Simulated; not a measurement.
The parent structure is SrTiO3 in the cubic perovskite structure (space group Pm-3m, No. 221; a = 3.9364 Å). Axes: x, y, z lie along the cube axes.

Computed with PBE (PAW, spin-orbit coupling left out).

Strains are applied to the cell and any free atomic positions relax; under biaxial strain the out-of-plane vector relaxes too.

One change was made to it. Results:

| quantity | base | after |
|---|---|---|
| electron mass | – | 0.70 mₑ out of plane, 0.54 mₑ in plane (at Γ) |
| pressure (mean of the normal stresses, compression positive) | 0.01 GPa | -3.38 GPa |
| energy relative to the base (free energy F) | 0 meV/atom | +5.9 meV/atom |

Name the change that was made.
(A) biaxial strain +1.50 %, plane normal [111], relaxed out of plane
(B) biaxial strain +0.50 %, plane normal [111], relaxed out of plane
(C) biaxial strain +2.00 %, plane normal [111], relaxed out of plane
(D) biaxial strain +2.50 %, plane normal [111], relaxed out of plane

A, biaxial strain +1.50 %, plane normal [111], relaxed out of plane. For comparison, the electron mass in the other runs: biaxial strain +0.50 %, plane normal [111], relaxed out of plane gives 0.69 mₑ out of plane, 0.54 mₑ in plane (at Γ); biaxial strain +2.00 %, plane normal [111], relaxed out of plane gives 0.71 mₑ out of plane, 0.54 mₑ in plane (at Γ); biaxial strain +2.50 %, plane normal [111], relaxed out of plane gives 0.71 mₑ out of plane, 0.54 mₑ in plane (at Γ).

The levels and masses belong to the bands next to the band gap. Effective masses come from finite differences of ±0.01 Å⁻¹. Stability against distortions was not tested. The final runs are not spin-polarised. Many cubic perovskites are stable only at high temperature; tilts and polar distortions were not tested.
